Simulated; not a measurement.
## Input and output of a self-consistent single point for CuRhO2 (R-3m, 4 atoms in the cell) (unnamed code)

Method: LDA (PW92), PAW files made with PBE (plane waves; the unnamed code).

This input was run:

Unnamed-code input:
```yaml
# CuRhO2
crystal:
  lattice:
    - [1.561316, 0.901426, 5.756140]
    - [-1.561316, 0.901426, 5.756140]
    - [0.000000, -1.802853, 5.756140]
  atoms:
    - { symbol: Cu, position: [0.000000, 0.000000, 0.000000] }
    - { symbol: Rh, position: [0.500000, 0.500000, 0.500000] }
    - { symbol: O, position: [0.892837, 0.892837, 0.892837] }
    - { symbol: O, position: [0.107163, 0.107163, 0.107163] }
kpoints:
  mp_grid: { grid: [6, 6, 6] }
hamiltonian:
  xc: lda
  pseudopotentials: { paw: { folder: ./paw }, kind: paw }
scf:
  occupations: { method: fermi_dirac, width: 0.0037 Ry }
output:
  forces: true
  eigenvalues: true
  stress: true
```

Output (repeated stretches shortened):

```
WARN basis.ecutwfc = 420 eV, the default
WARN dft: RAYON_NUM_THREADS=1 ignored (pool sized by the plan → 1); use --threads N
basis.fft_grid_basis auto: the FFT boxes are laid along the combinations [[1, 0, -1], [0, 1, -1], [0, 0, 1]] of the cell's own vectors, 3.123, 3.123 and 6.032 …
Pseudopotentials: kind: paw
Pseudopotential: Cu, paw, valence charge 19
Pseudopotential: Rh, paw, valence charge 17
Pseudopotential: O, paw, valence charge 6
Crystal: 4 atoms, lattice volume = 48.608 Å³
Basis set: ecut = 420 eV, 955 PW (Γ), FFT grids on a1−a3, a2−a3, a3
Bands: 29, of which v1, the nominal top of the filled ones, is band 24 counted from 1 (23 counted from 0)
Symmetry: 12 space group operations
Space group: R-3m (ITA 166), of the structure as read, at distance tolerance 3.6e-5 Å
k-points: 32 of 216
PAW frozen core: Cu, regenerated for the run's functional, and the local potential with it
PAW frozen core: Rh, regenerated for the run's functional, and the local potential with it
PAW frozen core: O, regenerated for the run's functional, and the local potential with it
Initial density: superposition of atomic densities (chi_scale 0.1, normalization cell, long waves kept (reshape's long-wave potential 0.51 eV rms))
Initial wavefunctions: pseudopotential atomic-orbital guess
Eigensolver: davidson
Functional: x = slater, c = lda
SCF iter   1: F=—  HF=-13944.477413 eV  |F-HF|=—  |Δ(HF+E_count)|=         —  Δρ=1.45e-1  dr2=1.63e1  ethr=3.10e-3  ⟨swp⟩=5.2  Hψ=3257  notcnv=0
all-band conjugate gradients solve this SCF's bands
preconditioner: auto → Kerker (q_TF=auto, 2.723 Å⁻¹)
SCF iter   2: F=—  HF=-13943.064190 eV  |F-HF|=—  |Δ(HF+E_count)|=    1.41e0  Δρ=7.06e-2  dr2=3.95e0  ethr=3.10e-3  ⟨swp⟩=2.1  Hψ=1754  notcnv=0  defer=2
preconditioner: auto → none
SCF iter   3: F=—  HF=-13942.509570 eV  |F-HF|=—  |Δ(HF+E_count)|=   5.55e-1  Δρ=5.42e-2  dr2=1.05e0  ethr=3.10e-3  ⟨swp⟩=2.2  Hψ=2116  notcnv=0  defer=3
SCF iter   4: F=—  HF=-13942.293070 eV  |F-HF|=—  |Δ(HF+E_count)|=   2.17e-1  Δρ=1.59e-2  dr2=1.32e-1  ethr=2.18e-3  ⟨swp⟩=2.0  Hψ=1596  notcnv=0  defer=11
SCF iter   5: F=—  HF=-13942.303235 eV  |F-HF|=—  |Δ(HF+E_count)|=   1.02e-2  Δρ=4.73e-3  dr2=1.03e-2  ethr=2.74e-4  ⟨swp⟩=2.3  Hψ=1516  notcnv=0  defer=11
SCF iter   6: F=—  HF=-13942.300332 eV  |F-HF|=—  |Δ(HF+E_count)|=   2.90e-3  Δρ=1.31e-3  dr2=1.61e-3  ethr=2.15e-5  ⟨swp⟩=2.2  Hψ=1491  notcnv=0  defer=7
SCF iter   7: F=—  HF=-13942.299801 eV  |F-HF|=—  |Δ(HF+E_count)|=   5.31e-4  Δρ=6.19e-4  dr2=3.91e-4  ethr=3.36e-6  ⟨swp⟩=2.0  Hψ=1362  notcnv=0  defer=7
SCF iter   8: F=—  HF=-13942.299707 eV  |F-HF|=—  |Δ(HF+E_count)|=   9.39e-5  Δρ=2.58e-4  dr2=3.43e-5  ethr=8.15e-7  ⟨swp⟩=1.9  Hψ=1214  notcnv=0  defer=7
SCF iter   9: F=—  HF=-13942.299695 eV  |F-HF|=—  |Δ(HF+E_count)|=   1.16e-5  Δρ=6.41e-5  dr2=1.32e-6  ethr=7.16e-8  ⟨swp⟩=2.1  Hψ=1214  notcnv=0  defer=7
SCF iter  10: F=-13942.299695 eV  HF=-13942.299695 eV  |F-HF|=4.76e-8  |Δ(HF+E_count)|=   2.07e-7  Δρ=9.82e-6  dr2=4.88e-8  ethr=2.08e-10  ⟨swp⟩=4.5  Hψ=3825  notcnv=0
SCF 1 converged in 10 iterations: F = -13942.299695 eV  dr2 = 4.88e-8
SCF converged after 10 iterations
Free energy (F): -13942.299695 eV
Harris-Foulkes:  -13942.299695 eV  (|F-HF|=4.76e-8)
Internal energy: -13942.299558 eV  (E = F + TS)
E sigma→0 (E₀):  -13942.299627 eV
Entropy (-TS):   -0.000137 eV (-0.034 meV/atom)
Fermi energy:    11.604653 eV
--- Per-component energies (eV) ---
  E_band       = -693.061641
  E_kinetic    = 1125.156960
  E_local      = -7955.694449  (includes V_loc(G=0)·N_el)
  E_nonlocal   = 1312.001340
  E_hartree    = 3232.616415
  E_xc         = -404.602330
  E_vxc        = -515.662995  (∫ρ·V_xc dr)
  E_paw        = -5529.786493  (= ΣΔE_a)
  E_vpaw       = -1124.095493  (= ΣTr[D̂ρ^β])
  E_aug_tail   = 0.002007  (compensation charges beyond the density's cutoff)
  E_ewald      = -5723.258994
  E_core_change = 1.265986  (= ΣΔE_core)
  E_smearing   = -0.000137  (= −TS)
  E_closure    = -0.000000  (closes the sum)
  Σ components = -13942.299695   (vs F -13942.299695, Δ=0.00e0)
--- Forces (eV/Å), atoms counted from 1 ---
  atom   1  Cu     0.00000000     0.00000000    -0.00000000
  atom   2  Rh    -0.00000000     0.00000000    -0.00000000
  atom   3  O      0.00000000     0.00000001    -0.29256689
  atom   4  O      0.00000000    -0.00000001     0.29256689
  max |Σ_I F_I| component: 2.14e-31 eV/Å
--- Stress (GPa, compression-positive) ---
      -13.662702       0.000000       0.000000
        0.000000     -13.662702       0.000000
        0.000000       0.000000     -19.351010
  P = ⅓ Tr σ = -15.5588 GPa (-155.588 kbar)
  The stress holds the Pulay correction. Without it, at fixed plane waves, as pw.x and ABINIT print it: P = -16.0694 GPa
--- Band table (eV; the first three rows and the last of 32) ---
  k-point 0: bands = ["-99.7412", "-67.1116", "-57.7674", "-57.4664", "-57.4664", "-35.0581", "-35.0581", "-34.9593", "-8.3672", "-7.0236", "3.2446", "4.7559", "4.7559", "7.2396", "7.7693", "8.2169", "8.2169", "9.3165", "9.3165", "9.4258", "9.4258", [...]
  k-point 1: bands = ["-99.7411", "-67.1087", "-57.7672", "-57.4679", "-57.4668", "-35.0947", "-35.0664", "-34.9531", "-8.1422", "-7.1068", "3.6008", "4.5862", "4.9736", "6.7444", "7.5479", "7.5920", "8.3431", "9.3345", "9.4215", "9.4250", "9.5151", [...]
  k-point 2: bands = ["-99.7410", "-67.1030", "-57.7669", "-57.4711", "-57.4677", "-35.1674", "-35.0832", "-34.9408", "-7.6739", "-7.2639", "4.2763", "4.5785", "5.3472", "5.4805", "7.0152", "7.1392", "8.7758", "9.4393", "9.6327", "9.6791", "9.7487", [...]
  k-point 31: bands = ["-99.7412", "-67.1115", "-57.7674", "-57.4664", "-57.4664", "-35.0581", "-35.0581", "-34.9593", "-8.2248", "-7.2266", "4.2443", "4.8368", "4.8368", "5.5658", "7.6574", "7.6574", "7.8710", "9.3820", "9.3820", "9.6963", [...]
```

The run converged in 10 iterations.

The starting cell comes from a database of computed structures (which also holds hypothetical and non-ambient phases and stackings), without a prior relaxation at this level. Its lattice was rescaled by a random factor within 2.5 % of one. With a pressure of about -16 GPa the cell is away from its equilibrium volume at this level. The unnamed code's pressure includes its estimate of the finite-basis (Pulay) stress. Without the estimate this run gives -16.07 GPa.
